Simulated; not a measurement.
A geometry from early in the relaxation of a constructed model of the (0001) surface of hcp Co, ferromagnetic, (√3x√3)R30° layer of Pb, one a cell, on the site that continues the host's stacking (bottom of the slab: a bare face, its two planes held).

```
CELL_PARAMETERS angstrom
      3.73938     2.15893     0.00000
     -3.73938     2.15893     0.00000
      0.00000     0.00000    29.00000
ATOMIC_POSITIONS crystal
  Co 0.33333 0.00000 0.28397
  Co 0.66667 0.66667 0.28397
  Co 0.00000 0.33333 0.28397
  Co 0.33333 0.33333 0.35350
  Co 0.66667 0.00000 0.35350
  Co 0.00000 0.66667 0.35350
  Co 0.33333 0.00000 0.42328
  Co 0.66667 0.66667 0.42328
  Co 0.00000 0.33333 0.42328
  Co 0.33333 0.33314 0.49270
  Co 0.66647 0.00000 0.49270
  Co 0.00020 0.66686 0.49270
  Co 0.33333 0.00000 0.56263
  Co 0.66667 0.66667 0.56236
  Co 0.00000 0.33333 0.56236
  Co 0.33333 0.33551 0.63145
  Co 0.66884 0.00000 0.63145
  Co 0.99783 0.66449 0.63145
  Pb 0.33333 0.00000 0.71205
```

Model: 19-atom slab, 12.5 Å thick at the start with caps and adatoms (thin: gaps and levels are the slab's own), 10x10x1 mesh, Fermi-Dirac 0.1 eV, dipole correction, one frame; symmetry of the start imposed; spin-polarised, no spin-orbit, no U.

Question: Which of the free atoms feel forces over three tenths of the largest in PBE, and what are they? Held atoms (counted from 1): 1, 2, 3, 4, 5, 6.

Answer: 

```csv
atom,Fx (eV/Å),Fy,Fz
Co13,0.00,0.00,0.29
Co16,-0.22,0.13,-0.11
Co17,0.22,0.13,-0.11
Co18,0.00,-0.25,-0.11
Co14,0.00,0.00,0.15
Co15,0.00,0.00,0.15
Co7,0.00,0.00,0.10
Co8,0.00,0.00,0.10
Co9,0.00,0.00,0.10
Co10,0.00,0.00,-0.10
Co11,0.00,0.00,-0.10
Co12,0.00,0.01,-0.10
```
